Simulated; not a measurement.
A set of cells, compared by their Bader charge of Cr.

Cell A: a supercell of 72 sites of AlN (wurtzite, P6₃mc) with Cr on an Al site (4 N at 1.97 Å); an odd number of electrons; spin state with PBE: net moment 3.0 μB a cell, k-point mesh 3×3×2.
```yaml
crystal:
  lattice:
    - [9.39063, 0.00000, 0.00000]
    - [-4.69532, 8.13253, 0.00000]
    - [0.00000, 0.00000, 10.03608]
  atoms:
    - { symbol: Al, position: [0.22220, 0.11106, 0.24957] }
    - { symbol: Al, position: [0.11027, 0.22087, 0.50032] }
    - { symbol: N, position: [0.22211, 0.11089, 0.44037] }
    - { symbol: N, position: [0.11089, 0.22168, 0.18980] }
    - { symbol: Al, position: [0.22216, 0.11098, 0.74983] }
    - { symbol: Al, position: [0.11096, 0.22190, 0.99935] }
    - { symbol: N, position: [0.22212, 0.11091, 0.94033] }
    - { symbol: N, position: [0.11088, 0.22190, 0.69089] }
    - { symbol: Al, position: [0.22025, 0.44346, 0.24873] }
    - { symbol: Al, position: [0.11027, 0.55607, 0.50032] }
    - { symbol: N, position: [0.21333, 0.44000, 0.43893] }
    - { symbol: N, position: [0.11089, 0.55588, 0.18980] }
    - { symbol: Al, position: [0.22133, 0.44400, 0.74951] }
    - { symbol: Al, position: [0.11096, 0.55573, 0.99935] }
    - { symbol: N, position: [0.22242, 0.44454, 0.94073] }
    - { symbol: N, position: [0.11088, 0.55565, 0.69089] }
    - { symbol: Al, position: [0.22220, 0.77780, 0.24957] }
    - { symbol: Al, position: [0.11111, 0.88889, 0.49951] }
    - { symbol: N, position: [0.22211, 0.77789, 0.44037] }
    - { symbol: N, position: [0.11111, 0.88889, 0.19039] }
    - { symbol: Al, position: [0.22216, 0.77784, 0.74983] }
    - { symbol: Al, position: [0.11111, 0.88889, 0.99978] }
    - { symbol: N, position: [0.22212, 0.77788, 0.94033] }
    - { symbol: N, position: [0.11111, 0.88889, 0.69030] }
    - { symbol: Al, position: [0.55543, 0.11105, 0.25001] }
    - { symbol: Al, position: [0.44393, 0.22087, 0.50032] }
    - { symbol: N, position: [0.55533, 0.11100, 0.44052] }
    - { symbol: N, position: [0.44412, 0.22168, 0.18980] }
    - { symbol: Al, position: [0.55584, 0.11125, 0.74980] }
    - { symbol: Al, position: [0.44427, 0.22190, 0.99935] }
    - { symbol: N, position: [0.55579, 0.11123, 0.94037] }
    - { symbol: N, position: [0.44435, 0.22190, 0.69089] }
    - { symbol: Al, position: [0.55654, 0.44346, 0.24873] }
    - { symbol: Cr, position: [0.44444, 0.55556, 0.49622] }
    - { symbol: N, position: [0.56000, 0.44000, 0.43893] }
    - { symbol: N, position: [0.44444, 0.55556, 0.19277] }
    - { symbol: Al, position: [0.55600, 0.44400, 0.74951] }
    - { symbol: Al, position: [0.44444, 0.55556, 0.00027] }
    - { symbol: N, position: [0.55546, 0.44454, 0.94073] }
    - { symbol: N, position: [0.44444, 0.55556, 0.69211] }
    - { symbol: Al, position: [0.55654, 0.77975, 0.24873] }
    - { symbol: Al, position: [0.44393, 0.88973, 0.50032] }
    - { symbol: N, position: [0.56000, 0.78667, 0.43893] }
    - { symbol: N, position: [0.44412, 0.88911, 0.18980] }
    - { symbol: Al, position: [0.55600, 0.77867, 0.74951] }
    - { symbol: Al, position: [0.44427, 0.88904, 0.99935] }
    - { symbol: N, position: [0.55546, 0.77758, 0.94073] }
    - { symbol: N, position: [0.44435, 0.88912, 0.69089] }
    - { symbol: Al, position: [0.88895, 0.11105, 0.25001] }
    - { symbol: Al, position: [0.77778, 0.22222, 0.49935] }
    - { symbol: N, position: [0.88900, 0.11100, 0.44052] }
    - { symbol: N, position: [0.77778, 0.22222, 0.19075] }
    - { symbol: Al, position: [0.88875, 0.11125, 0.74980] }
    - { symbol: Al, position: [0.77778, 0.22222, 0.00001] }
    - { symbol: N, position: [0.88877, 0.11123, 0.94037] }
    - { symbol: N, position: [0.77778, 0.22222, 0.69030] }
    - { symbol: Al, position: [0.88895, 0.44457, 0.25001] }
    - { symbol: Al, position: [0.77913, 0.55607, 0.50032] }
    - { symbol: N, position: [0.88900, 0.44467, 0.44052] }
    - { symbol: N, position: [0.77832, 0.55588, 0.18980] }
    - { symbol: Al, position: [0.88875, 0.44416, 0.74980] }
    - { symbol: Al, position: [0.77810, 0.55573, 0.99935] }
    - { symbol: N, position: [0.88877, 0.44421, 0.94037] }
    - { symbol: N, position: [0.77810, 0.55565, 0.69089] }
    - { symbol: Al, position: [0.88894, 0.77780, 0.24957] }
    - { symbol: Al, position: [0.77913, 0.88973, 0.50032] }
    - { symbol: N, position: [0.88911, 0.77789, 0.44037] }
    - { symbol: N, position: [0.77832, 0.88911, 0.18980] }
    - { symbol: Al, position: [0.88902, 0.77784, 0.74983] }
    - { symbol: Al, position: [0.77810, 0.88904, 0.99935] }
    - { symbol: N, position: [0.88909, 0.77788, 0.94033] }
    - { symbol: N, position: [0.77810, 0.88912, 0.69089] }
```

Cell B: a supercell of 72 sites of AlN (wurtzite, P6₃mc) with one empty Al site amid 4 N; one empty N site amid 4 Al; Al off the lattice sites (4 N at 1.87–1.89 Å and 1 Cr at 2.22 Å); Cr off the lattice sites (4 Al at 2.22–2.34 Å and 3 N at 2.55 Å); the closest two of these centres are 0.8 Å apart, the farthest 3.0 Å; an odd number of electrons; spin state with PBE: net moment 3.0 μB a cell, k-point mesh 3×3×2.
```xyz
72
Lattice="9.3906 0.0000 0.0000 -4.6953 8.1325 0.0000 0.0000 0.0000 10.0361" Properties=species:S:1:pos:R:3 pbc="T T T"
Al     1.5718     0.9176     2.5595
Al     0.0139     1.8152     5.0251
N      1.5614     0.8700     4.4617
N      0.0035     1.8092     1.9446
Al     1.5346     0.8816     7.5357
Al    -0.0143     1.7990    10.0752
N      1.5206     0.8757     9.4429
N     -0.0045     1.8046     6.9473
Al     0.0155     3.6133     2.5595
Al    -1.5651     4.5304     5.0362
N     -0.0310     3.6281     4.4617
N     -1.5651     4.5146     1.9453
Al    -0.0344     3.5990     7.5357
Al    -1.5651     4.5168    10.0829
N     -0.0465     3.5899     9.4429
N     -1.5651     4.5287     6.9513
Al    -1.5651     6.3253     2.5423
Al    -3.1196     7.2228     5.0362
N     -1.5651     6.3253     4.4461
N     -3.1332     7.2307     1.9453
Al    -1.5651     6.3253     7.5517
Al    -3.1313     7.2295    10.0829
N     -1.5651     6.3253     9.4744
N     -3.1210     7.2236     6.9513
Al     4.6886     0.9176     2.5595
Al     3.1302     1.8244     5.1276
N      4.6990     0.8700     4.4617
N      3.1302     1.7925     1.8319
Al     4.7259     0.8816     7.5357
Al     3.1302     1.6499     9.9053
N      4.7398     0.8757     9.4429
N      3.1302     1.7773     7.0751
Al     3.1302     3.6145     1.4003
Al     1.5800     4.5095     5.1276
Cr     3.1302     3.6145     3.6220
N      1.5524     4.5254     1.8319
Al     3.1302     3.6145     7.4901
Al     1.4288     4.5967     9.9053
N      3.1302     3.6145     9.5460
N      1.5392     4.5330     7.0751
Al     1.5738     6.3125     2.5595
Al    -0.0106     7.2228     5.0362
N      1.5378     6.3453     4.4617
N      0.0030     7.2307     1.9453
Al     1.5613     6.3628     7.5357
Al     0.0011     7.2295    10.0829
N      1.5631     6.3778     9.4429
N     -0.0092     7.2236     6.9513
Al     7.8255     0.9036     2.5536
Al     6.2466     1.8152     5.0251
N      7.8255     0.9036     4.4520
N      6.2570     1.8092     1.9446
Al     7.8255     0.9036     7.5381
Al     6.2747     1.7990    10.0752
N      7.8255     0.9036     9.4626
N      6.2649     1.8046     6.9473
Al     6.2450     3.6133     2.5595
Al     4.6804     4.5095     5.1276
N      6.2914     3.6281     4.4617
N      4.7080     4.5254     1.8319
Al     6.2948     3.5990     7.5357
Al     4.8316     4.5967     9.9053
N      6.3069     3.5899     9.4429
N      4.7212     4.5330     7.0751
Al     4.6866     6.3125     2.5595
Al     3.1302     7.2129     5.0251
N      4.7226     6.3453     4.4617
N      3.1302     7.2249     1.9446
Al     4.6991     6.3628     7.5357
Al     3.1302     7.2454    10.0752
N      4.6973     6.3778     9.4429
N      3.1302     7.2341     6.9473
```

Cell C: a supercell of 72 sites of AlN (wurtzite, P6₃mc) with Cr off the lattice sites (6 N at 2.14–2.32 Å and 6 Al at 2.23–2.41 Å); spin state with PBE: no moments, k-point mesh 3×3×2.
```yaml
crystal:
  lattice:
    - [9.39063, 0.00000, 0.00000]
    - [-4.69532, 8.13253, 0.00000]
    - [0.00000, 0.00000, 10.03608]
  atoms:
    - { symbol: Al, position: [0.22232, 0.11130, 0.24895] }
    - { symbol: Al, position: [0.11148, 0.22241, 0.50067] }
    - { symbol: N, position: [0.22219, 0.11105, 0.44104] }
    - { symbol: N, position: [0.11131, 0.22232, 0.19092] }
    - { symbol: Al, position: [0.21066, 0.08798, 0.74143] }
    - { symbol: Al, position: [0.11345, 0.22339, 0.00057] }
    - { symbol: N, position: [0.21557, 0.09781, 0.93489] }
    - { symbol: N, position: [0.11288, 0.22311, 0.69389] }
    - { symbol: Al, position: [0.22232, 0.44435, 0.24895] }
    - { symbol: Al, position: [0.10968, 0.55698, 0.49313] }
    - { symbol: N, position: [0.22219, 0.44447, 0.44104] }
    - { symbol: N, position: [0.11100, 0.55567, 0.19050] }
    - { symbol: Al, position: [0.21066, 0.45601, 0.74143] }
    - { symbol: Al, position: [0.11016, 0.55651, 0.99965] }
    - { symbol: N, position: [0.21557, 0.45110, 0.93489] }
    - { symbol: N, position: [0.10555, 0.56112, 0.68197] }
    - { symbol: Al, position: [0.22316, 0.77825, 0.24737] }
    - { symbol: Al, position: [0.10968, 0.88603, 0.49313] }
    - { symbol: N, position: [0.22387, 0.77860, 0.43676] }
    - { symbol: N, position: [0.11100, 0.88866, 0.19050] }
    - { symbol: Al, position: [0.22219, 0.77776, 0.74930] }
    - { symbol: Al, position: [0.11016, 0.88698, 0.99965] }
    - { symbol: N, position: [0.22145, 0.77739, 0.93957] }
    - { symbol: N, position: [0.10555, 0.87776, 0.68197] }
    - { symbol: Al, position: [0.55557, 0.11110, 0.24941] }
    - { symbol: Al, position: [0.44426, 0.22241, 0.50067] }
    - { symbol: N, position: [0.55530, 0.11137, 0.44112] }
    - { symbol: N, position: [0.44434, 0.22232, 0.19092] }
    - { symbol: Al, position: [0.55553, 0.11113, 0.75221] }
    - { symbol: Al, position: [0.44328, 0.22339, 0.00057] }
    - { symbol: N, position: [0.55556, 0.11111, 0.94174] }
    - { symbol: N, position: [0.44356, 0.22311, 0.69389] }
    - { symbol: Al, position: [0.55537, 0.44435, 0.24895] }
    - { symbol: Al, position: [0.44426, 0.55518, 0.50067] }
    - { symbol: N, position: [0.55561, 0.44447, 0.44104] }
    - { symbol: N, position: [0.44434, 0.55536, 0.19092] }
    - { symbol: Al, position: [0.57869, 0.45601, 0.74143] }
    - { symbol: Al, position: [0.44328, 0.55322, 0.00057] }
    - { symbol: N, position: [0.56886, 0.45110, 0.93489] }
    - { symbol: N, position: [0.44356, 0.55379, 0.69389] }
    - { symbol: Al, position: [0.55557, 0.77780, 0.24941] }
    - { symbol: Al, position: [0.44448, 0.88890, 0.49959] }
    - { symbol: N, position: [0.55530, 0.77727, 0.44112] }
    - { symbol: N, position: [0.44502, 0.88918, 0.19017] }
    - { symbol: Al, position: [0.55553, 0.77773, 0.75221] }
    - { symbol: Al, position: [0.44406, 0.88870, 0.99945] }
    - { symbol: N, position: [0.55556, 0.77778, 0.94174] }
    - { symbol: N, position: [0.44427, 0.88880, 0.69062] }
    - { symbol: Al, position: [0.88886, 0.11110, 0.24941] }
    - { symbol: Al, position: [0.77776, 0.22219, 0.49959] }
    - { symbol: N, position: [0.88940, 0.11137, 0.44112] }
    - { symbol: N, position: [0.77749, 0.22165, 0.19017] }
    - { symbol: Al, position: [0.88894, 0.11113, 0.75221] }
    - { symbol: Al, position: [0.77797, 0.22261, 0.99945] }
    - { symbol: N, position: [0.88889, 0.11111, 0.94174] }
    - { symbol: N, position: [0.77786, 0.22239, 0.69062] }
    - { symbol: Al, position: [0.88842, 0.44350, 0.24737] }
    - { symbol: Al, position: [0.78063, 0.55698, 0.49313] }
    - { symbol: N, position: [0.88806, 0.44279, 0.43676] }
    - { symbol: N, position: [0.77801, 0.55567, 0.19050] }
    - { symbol: Al, position: [0.88891, 0.44448, 0.74930] }
    - { symbol: Al, position: [0.77969, 0.55651, 0.99965] }
    - { symbol: N, position: [0.88927, 0.44521, 0.93957] }
    - { symbol: N, position: [0.78890, 0.56112, 0.68197] }
    - { symbol: Al, position: [0.88842, 0.77825, 0.24737] }
    - { symbol: Al, position: [0.77776, 0.88890, 0.49959] }
    - { symbol: N, position: [0.88806, 0.77860, 0.43676] }
    - { symbol: N, position: [0.77749, 0.88918, 0.19017] }
    - { symbol: Al, position: [0.88891, 0.77776, 0.74930] }
    - { symbol: Al, position: [0.77797, 0.88870, 0.99945] }
    - { symbol: N, position: [0.88927, 0.77739, 0.93957] }
    - { symbol: N, position: [0.77786, 0.88880, 0.69062] }
    - { symbol: Cr, position: [0.33333, 0.33333, 0.84008] }
```

Plane-wave PAW calculations with the program, its default PAW set, cutoff 420 eV. The structures are at rest with PBE, within the held lattices. Neutral cells; Fermi-Dirac smearing of at most 0.05 eV in the solids, energies taken to zero width. Larger cells are relaxed from a start prepared with the learned potential CHGNet, on a coarser mesh till forces fall under 0.03 eV/Å, which some starts already meet. No structure search was made; lower ones may exist. The d electrons get no Hubbard U. Spin states are those reached from the starting moments, not proven ground states. Values are for these cell sizes. A dispersion term ran beside these levels; it doesn't touch the electrons. Electrons of density maxima off the nuclei are shared among the atoms. Mean over the atoms, with the range where they differ; positive means electrons lost.

### Question
Predict the Bader charge of Cr (e) of each cell with PBE.

### Answer
| system | PBE |
|---|---|
| A | 1.48 |
| B | -1.30 |
| C | -0.01 |

With PBE the value is lowest for B and highest for A.
